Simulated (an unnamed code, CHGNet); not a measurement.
For CsICl2 (R-3m, No. 166; start mp-22990), the machine-learned potential CHGNet 0.3.0 (trained on PBE and PBE+U data) gives:

| Item | Result |
|---|---|
| lattice constant a | 6.538 Å |
| c axis length | 12.338 Å |

What does PBEsol (plane waves, PAW; the unnamed code) give for the same quantities?


- lattice constant a: 6.219 Å (shrinks by 4.9 %)
- lattice parameter c: 12.322 Å (shrinks by 0.1 %)

Changes are worked out from the printed values.

Unless a cell is named, each level is at its own relaxed cell (CHGNet 0.3.0 38.06, PBEsol 34.39 Å³/atom).

Caveats: the relaxation could not lower the start's symmetry, so the cell can be a saddle point above a distorted one (CHGNet 0.3.0, PBEsol). The unnamed code's density-functional and Hartree–Fock values are scalar-relativistic unless marked +SOC, with PAW data made under PBE.

A start named mp-… is a Materials Project structure, which can be a computed phase never made.
